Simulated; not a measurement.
# Effect of 3 layers on PbI2

The reference is PbI₂ in the CdI2 type structure (space group P-3m1, No. 164; a = 4.560 Å, c = 7.056 Å).

One thing is altered: a free-standing slab of 3 layers (9 atoms, 3 a layer) is cut normal to the stacking axis, with 15 Å of vacuum and the in-plane cell relaxed.

Computed with Kohn–Sham DFT with the r2SCAN+rVV10 functional, run with PAW and 500 eV plane waves, no spin-orbit coupling, earlier PAW set. k-mesh 8×8×1 (Γ-centred); smearing 0.05 eV (Fermi–Dirac), for the changed cell.

| quantity | base | changed | shift |
|---|---|---|---|
| layer's space group (with vacuum) | – | P-3m1 (No. 164) | – |
| shortest interatomic distance | 3.236 Å | 3.236 Å | 0.000 Å |
| band gap (an upper bound: an edge found on the path is not a true extremum; the changed cell) | 2.59 eV | 2.73 eV | +0.14 eV |
| excess energy per area of both faces (slab less bulk energy over the cell's area: twice a surface energy) | – | 0.19 J/m² | – |
| thickness between the outermost nuclei | – | 17.87 Å | – |
| in-plane lattice parameter a | 4.560 Å | 4.560 Å | 0.000 Å |

Final structure:

```xyz
9
Lattice="4.5603 0.0000 0.0000 2.2802 3.9494 0.0000 0.0000 0.0000 32.8741" Properties=species:S:1:pos:R:3 pbc="T T T"
I      4.5603     2.6329     7.5000
Pb     0.0000     0.0000     9.3813
I      2.2802     1.3165    11.2626
I      4.5603     2.6329    14.5557
Pb     0.0000     0.0000    16.4370
I      2.2802     1.3165    18.3183
I      4.5603     2.6329    21.6114
Pb     0.0000     0.0000    23.4927
I      2.2802     1.3165    25.3741
```

Slab and bulk use different k-meshes, which limits the precision of the excess energy. With I and Pb present, leaving out spin-orbit coupling can change the band edges. Stability against distortions was not tested.
